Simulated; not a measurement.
Consider CoSi (space group P2_13, No. 198; a = 4.431 Å; non-magnetic).

Computed with Kohn–Sham DFT with the PBE functional, run with PAW and 420 eV plane waves, no SOC.

For the base:

The pressure is 0.0 GPa and the band gap is zero.

The change: an isotropic linear strain of +0.56 %; the atoms relax in the strained cell.

How does this affect the energy relative to the base?

The energy grows by 2.1 meV/atom.

Predict the new pressure.

The pressure goes from zero to -3.5 GPa.

Predict the new band gap.

The band gap stays zero.

Whether these cells are dynamically stable was not tested. Starting moments died away, wholly or in part, for the base; another magnetic solution may exist. All final runs are without spin polarisation. CoSi is a semimetal, so the zero gap is a property of the material and not an error of the functional.
